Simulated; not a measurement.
**PbF2: biaxial strain +1.54 %, plane normal [001], relaxed out of plane**

Start from PbF2 in the fluorite structure (space group Fm-3m, No. 225; a = 6.001 Å). Axes: x, y, z lie along the cube axes.

It is then changed as follows: biaxial strain +1.54 %, plane normal [001], relaxed out of plane (Cartesian); in-plane vectors clamped, the third vector and the atoms free.

Level of theory: PBE (plane waves to 420 eV, PAW, without spin-orbit coupling). k-mesh 10×10×10 (Γ-centred); smearing 0.05 eV (Fermi–Dirac).

The volume per atom rises by 0.296 Å³ to 18.30 Å³ and the space group goes from Fm-3m (No. 225) to I4/mmm (No. 139). The energy goes up by 2.8 meV/atom and the pressure (mean of the normal stresses, compression positive) goes from zero to -1.06 GPa. The band gap shrinks by 0.11 eV, from 4.42 eV to 4.31 eV (an upper bound: an edge found on the path is not a true extremum; the changed cell) and the out-of-plane strain comes out as -1.42 %. The ratio −ε⊥/ε∥ is 0.92 and the mean in-plane stress (compression positive) comes out as -1.6 GPa.

Spin-orbit coupling, missing from the scalar runs, can matter with Pb. Whether these cells are dynamically stable was not tested.

The program is an electronic-structure code.
